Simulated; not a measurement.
AlP: response to strain

Base system: AlP in the zinc blende structure (space group F-43m, No. 216; a = 5.508 Å). Axes: x, y, z lie along the cube axes.

Strains are applied to the cell and any free atomic positions relax; under biaxial strain the out-of-plane vector relaxes too.

Calculations: PBE (plane waves to 420 eV, PAW, no spin-orbit coupling).

Candidates:
(a) biaxial strain −3.22 %, plane normal [110], relaxed out of plane
(b) uniaxial strain ε_yy = −0.66 %
(c) tensor shear ε_yz = −0.69 %

For the base:

| Property | Result |
|---|---|
| Smallest direct gap | 3.09 eV |

Task: Order them by smallest direct gap, lowest first.

Result: (c) tensor shear ε_yz = −0.69 % (3.02 eV), (a) biaxial strain −3.22 %, plane normal [110], relaxed out of plane (3.05 eV), (b) uniaxial strain ε_yy = −0.66 % (3.12 eV)

Stability against distortions was not tested.

The program is a code for electronic structure.
